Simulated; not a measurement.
## How the smallest direct gap on the k points sampled of GeSiO3 (model structure, started from the PbTiO3 type, P4mm, No. 99, 5 atoms in the cell) moves with the method

No measured value is used here.

```csv
level (code),value (eV)
LDA,(withheld)
PBEsol+SOC,2.43
r²SCAN+SOC,2.89
dielectric-dependent PBEsol hybrid,3.69
HSE06+SOC,3.54
```

### Question
Fill in the missing entries.

### Answer

- LDA, value (eV): 2.49

At these levels the smallest gap is indirect and lower: LDA 1.69, PBEsol+SOC 1.67, r²SCAN+SOC 2.31, dielectric-dependent PBEsol hybrid 3.08, HSE06+SOC 2.97 eV. Computed values are for a static lattice. Spin–orbit coupling is included only where a level's name says +SOC; with heavier elements it mostly lowers gaps and can invert bands.  The dielectric-dependent PBEsol hybrid took an exact-exchange fraction of 0.183 (1/ε∞ as computed). Values are at the PBE-D3(BJ) cell. Cutoffs and k meshes differ between the levels. The program's density-functional and Hartree–Fock values are scalar-relativistic unless marked +SOC, with PAW data made under PBE.

A model structure was made by putting elements into a prototype or built by hand; it is no filed structure, need not be a known phase, and can be a saddle point held by its symmetry.
